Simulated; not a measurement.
An input (PBE, PAW, 420 eV (no spin-orbit coupling), earlier PAW set):

Input:
```yaml
crystal:
  lattice:
    - [-1.6709143637, 1.6309010536, 4.0663422649]
    - [1.6217253862, -1.5525922014, 4.0140294478]
    - [1.6326485068, 1.5143263445, -4.0342118619]
  atoms:
    - { symbol: W, position: [0, 0, 0] }
    - { symbol: Si, position: [0.3345152802, 0.3345152802, 0] }
    - { symbol: Si, position: [0.6654847198, 0.6654847198, 0] }
basis: { ecutwfc: 420, ecutrho_ratio: 4, xc_grid: 2, fft_grid_basis: typed }
kpoints: { mp_grid: { grid: [25, 25, 25] } }
hamiltonian:
  xc: pbe
  dispersion: none
  pseudopotentials: { paw: { folder: ./paw }, kind: paw }
scf: { occupations: { method: fermi_dirac, width: 0.1 }, convergence: { dr2_threshold: 0.0000000003 } }
relax: { f_tol: 0.005, max_steps: 50 }
output: { forces: true, stress: true }
checkpoint: { write: state.ck, write_every: 1000 }
```

**Question.** Which symmetry and how many k-points will the program report, and about how many plane waves at Γ?

**Answer.** Space group P-1 (ITA 2) with 2 operations, k-points 7813 of 15625, and 813 plane waves at Γ.

**Question.** And the final pressure?

**Answer.** -1.56 GPa (compression positive).

The cells carry an imposed strain or load. Stability against distortions was not tested. The final runs are not spin-polarised. The cell was made from WSi₂ (space group I4/mmm, No. 139) by this change: strain tensor (xx, yy, zz, yz, xz, xy) = (+0.78, −2.60, +2.67, +1.00, −0.63, −1.19) %.
